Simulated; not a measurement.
Base system: ZrO₂ (space group P4_2/nmc, No. 137; a = 3.5844 Å, c = 5.1771 Å). Axes: x, y, z lie along a, b, c of the conventional cell.

Now apply this change: a pure shear with ε_xz = ε_zx = -0.0076; the atoms relax in the strained cell.

Levels (PAW): PBEsol (420 eV, no spin-orbit coupling); r2SCAN (500 eV, spin-orbit coupling left out).

The geometry is relaxed with PBEsol.

| Item | Value |
|---|---|
| PBEsol lowest conduction level above the VBM at special points | Γ 4.00 eV; Y₂ 4.41 eV; Z 4.42 eV; D 4.54 eV |
| PBEsol smallest direct gap | 4.12 eV |
| PBEsol pressure | 0.08 GPa |

With r2SCAN at the same geometry, the lowest conduction level above the VBM at special points goes from Γ 4.00 eV; Y₂ 4.41 eV; Z 4.42 eV; D 4.54 eV to Γ 4.61 eV; Y₂ 4.98 eV; Z 5.00 eV; D 5.12 eV; the smallest direct gap grows by 0.61 eV (4.12 eV → 4.73 eV); the pressure rises by 3.585 GPa (0.08 GPa → 3.66 GPa).

Single points use the geometry relaxed with PBEsol. Their cutoffs differ, which shifts pressures a little. No phonon test of stability was made. This is not the structure that ZrO2 has at room temperature and ambient pressure. k-point labels follow each cell's own Brillouin zone.
